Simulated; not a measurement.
# N on the O site + 1 H (corundum host)

Method: PBE, PAW (plane waves to 420 eV). Set-up: 120-site cell; 2×2×2 Γ-centred k-points; start: the O site; H at the bond centre; energies good to tenths of an eV; flagged in the runs: a host whose relaxation on this sampling wasn't shown to rest.

Neighbours after relaxation, in Å: of the N atom: H 1.03, Al 1.90, Al 1.93, Al 2.02, Al 2.05; of the H atom: N 1.03, O 1.88, Al 1.99, Al 2.01, O 2.24, O 2.27, Al 2.30.

Formation energies E_f are those of the neutral cell. Chemical conditions: Al-rich (Δμ(O) = -4.96 eV, Δμ(N) = -2.74 eV, Δμ(H) = -0.003 eV, bounded by wurtzite AlN, AlH3 (R-3c); only phases computed here count, gases as isolated molecules at 0 K). Reference phases: H: H2 molecule in a box, N: N2 molecule in a box, O: O2 molecule in a box.

The name describes the start; the neighbours show where the atoms ended.

```
charge         moment (μB)  point group  largest move off a lattice site (Å)  E_f, Al-rich (eV)
------  ------------------  -----------  -----------------------------------  -----------------
0       not spin-polarised           C1                                 0.11               1.61
```

Point groups are those of the whole cell at tolerances of 0.03 and 0.1 Å ("near" where only the looser one holds); none is given for unsettled states.

No other site or start that was run ended lower by more than 0.1 eV.

Flagged in the runs: a host whose relaxation on this sampling wasn't shown to rest.
